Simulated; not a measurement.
SnS (F-43m, No. 216, 2 atoms in the cell; start mp-10013; another space group than a measured phase of this formula) was calculated with PBE0 form with 10 % exact exchange (plane waves, PAW).

Settings: plane-wave cutoff 460 eV, 8×8×8 k mesh, Fermi–Dirac smearing 0.01 eV, scalar-relativistic PAW data made under PBE.

Cell (relaxed with PBEsol):

```xyz
2
Lattice="0.0000 3.2093 3.2093 3.2093 0.0000 3.2093 3.2093 3.2093 0.0000" Properties=species:S:1:pos:R:3 pbc="T T T"
Sn     0.0000     0.0000     0.0000
S      1.6046     1.6046     1.6046
```

Task: Give the computed band gap, smallest direct gap on the k points sampled and Γ–Γ gap.

Result: 
* **band gap**: 0.37 eV (on the SCF k mesh)
* **smallest direct gap on the k points sampled**: 1.06 eV
* **Γ–Γ gap**: 4.99 eV

Note: cell and atoms aren't relaxed at this level (pressure 1.7 GPa).

Spin–orbit coupling is not included.

Computed values are for the static lattice.

A start named mp-… is a Materials Project structure, which need not be a measured phase.
